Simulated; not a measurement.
NaBr: point defects

Base system: a 16-atom supercell of NaBr in the rock salt structure (space group Fm-3m, No. 225) at its relaxed geometry.

```xyz
16
Lattice="0.0000 6.0360 6.0360 6.0360 0.0000 6.0360 6.0360 6.0360 0.0000" Properties=species:S:1:pos:R:3 pbc="T T T"
Br     0.0000     0.0000     0.0000
Br     3.0180     3.0180     0.0000
Br     3.0180     0.0000     3.0180
Br     6.0360     3.0180     3.0180
Br     0.0000     3.0180     3.0180
Br     3.0180     6.0360     3.0180
Br     3.0180     3.0180     6.0360
Br     6.0360     6.0360     6.0360
Na     3.0180     3.0180     3.0180
Na     6.0360     6.0360     3.0180
Na     6.0360     3.0180     6.0360
Na     9.0540     6.0360     6.0360
Na     3.0180     6.0360     6.0360
Na     6.0360     9.0540     6.0360
Na     6.0360     6.0360     9.0540
Na     9.0540     9.0540     9.0540
```

One neutral defect a cell, atoms relaxed at fixed cell.

All numbers come from PBE (PAW; 420 eV plane waves; without spin-orbit coupling).

```tsv
case	largest displacement of a host atom from its site in the perfect cell	pressure
perfect supercell	–	0.0 GPa
Na vacancy	0.05 Å	-0.1 GPa
Br vacancy, symmetric start	0.00 Å	0.0 GPa
Na interstitial (started 2.13 Å from the nearest host atom)	0.34 Å	2.8 GPa
H interstitial (started 2.13 Å from the nearest host atom)	0.09 Å	0.3 GPa
K on a Na site, symmetric start	0.11 Å	1.0 GPa
```

The magnetic state is the one reached from the starting moments; the real material's order can differ, and small cells can't hold many antiferromagnetic ones. In so small a cell the defect repeats every few ångströms: this is an ordered compound, not a dilute defect. The mesh was chosen for an insulator and is coarse for the gapless case. Defects with a symmetric start kept the site's symmetry and may sit on a saddle; the others started slightly shaken. Seeded moments were not kept for Na interstitial (started 2.13 Å from the nearest host atom) and K on a Na site.
